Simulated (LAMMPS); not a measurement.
Atomistic model of a symmetric tilt boundary about [001] in Si (diamond structure), boundary plane (540) of one grain on (5-40) of the other.

Method: classical force field (static), pair style tersoff, file SiCGe.tersoff (SiCGe.tersoff-Si(D)-Ge), run in LAMMPS.

Starting crystal:

Si is taken in the cubic space group Fd-3m, origin choice 1 (No. 227), the diamond structure, Pearson symbol cF8. Conventional cell: a = 5.4320 Å, b = 5.4320 Å, c = 5.4320 Å, α = 90.00°, β = 90.00°, γ = 90.00°. Si on 8b sees 4 Si at 2.352 Å (tetrahedral). (Neighbours: up to the widest gap in distance over summed covalent radii, below 1.35, at either atom.)

Task: What does the simulation give for the largest excess energy of an atom, the excess volume, the boundary energy (lowest found)?

Result: largest excess energy of an atom: 1.3 eV; excess volume: 0.21 Å; boundary energy (lowest found): 1.12 J/m².

Caution: only 2 of 152 starts ended within 2% of the lowest energy (the lowest itself included), so a lower structure may have been missed.
